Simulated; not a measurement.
The reference is SnSe₂ in the CdI2 type structure (space group P-3m1, No. 164; a = 3.826 Å, c = 6.231 Å; layered, stacked along the Cartesian z axis).

The values are results of r2SCAN+rVV10 (PAW, scalar-relativistic without spin-orbit coupling), not measurements.

Before the change:

| Item | Result |
|---|---|
| Band gap | 0.94 eV |
| Shortest interatomic distance | 5.128 bohr |
| Gap character | indirect, K–Γ (71 % along) → k = (0, -1/2, 1/3) in the run's primitive reciprocal basis |

One thing is altered: cell and atoms relaxed at a pressure of 4.5 GPa.

### Question
Predict the new band gap.

### Answer
The band gap shrinks by 0.443 eV, from 0.94 eV to 0.49 eV.

### Question
What does the calculation give for the shortest interatomic distance after the change?

### Answer
The shortest interatomic distance falls by 0.0583 bohr, from 5.128 bohr to 5.069 bohr.

Load acts through the strain it causes; cell and atoms are relaxed under it. No phonon test of stability was made.
